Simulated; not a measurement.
Total g(r) from a molecular-dynamics run [in the run: one k-point, which a denser mesh shifts by -0.2 GPa in pressure and 0.14 eV/Å in forces]. Method: PBE (plane waves, PAW).

```
r (Å) | g(r)
     1.02 |  0.00
     1.14 |  0.00
     1.26 |  0.00
     1.38 |  0.00
     1.50 |  0.00
     1.62 |  0.00
     1.74 |  0.00
     1.86 |  0.00
     1.98 | ### 0.55
     2.10 | ############################## 5.38
     2.22 | ############# 2.36
     2.34 |  0.09
     2.46 |  0.00
     2.58 |  0.00
     2.70 |  0.00
     2.82 | # 0.20
     2.94 | ################### 3.42
     3.06 | ######################## 4.38
     3.18 | ### 0.45
     3.30 |  0.01
     3.42 |  0.00
     3.54 | ## 0.36
     3.66 | ############ 2.19
     3.78 | ###### 1.16
     3.90 |  0.05
     4.02 |  0.02
     4.14 | ## 0.39
```

Problem. Which system gave this curve?
A. TiN (rock salt; ideal stoichiometry), crystal, 308 K
B. Si7Ge, liquid, 2035 K
C. AlN (zinc blende; a metastable form), crystal, 1420 K
D. GaN (wurtzite), crystal, 285 K

Solution. A, TiN (rock salt; ideal stoichiometry), crystal, 308 K
